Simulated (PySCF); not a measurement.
PySCF 2.14.0, B3LYP/def2-svp, df: Hf(F)3(OH)(HNMe2) (C[NH](C)->[Hf]([OH])([F])([F])[F]), 16 atoms. The geometry is a generated start, not checked to be a minimum at this level.

```json
{
 "task": "energy",
 "method": "b3lyp",
 "basis": "def2-svp",
 "two_electron_scheme": "density fitting",
 "mol.max_memory": "3000 MB",
 "mf.max_cycle": "100",
 "mf.init_guess": "minao (default)",
 "mf.DIIS": "CDIIS (default)",
 "mf.conv_tol": "1e-09 (default)",
 "mf.grids.level": "3 (default)",
 "effective_core_potentials": "those of the basis set, past Kr",
 "basis_functions": "170",
 "grid_points": "201264"
}
```

```xyz
16

Hf     1.5520    -0.0799    -0.2935
F      3.2982    -0.2540    -0.9671
F      1.9239     1.0981     1.1065
F      0.7884     0.6777    -1.8139
O      1.4375    -1.8985     0.1105
H      2.2993    -2.2792    -0.0910
C     -1.3832    -0.8072    -0.3124
N     -0.5127     0.0443     0.5030
C     -0.9442     1.4449     0.4789
H     -2.4293    -0.7491     0.0119
H     -1.3173    -0.4819    -1.3531
H     -1.0373    -1.8401    -0.2425
H     -0.5333    -0.2908     1.4686
H     -1.9630     1.5627     0.8713
H     -0.9205     1.8037    -0.5541
H     -0.2583     2.0492     1.0767
```

Charge 0 and multiplicity 1 are set for this test and not shown to be the ground state.

One run each on 2 threads, 1 BLAS thread. Values of diis_space tried: 3, 5, 8 (default), 12, 20.

Task: Which value of diis_space needs the fewest Fock builds, and what happens away from it?

Result: Fewest Fock builds, within one of each other: 5 with 13, 8 (default) with 13, 12 with 13, 20 with 13. The count rises to 20 at 3. All converge to one solution.

| diis_space | Fock builds | end |
|---|---|---|
| 3 | 20 | same solution |
| 5 | 13 | same solution |
| 8 (default) | 13 | same solution |
| 12 | 13 | same solution |
| 20 | 13 | same solution |
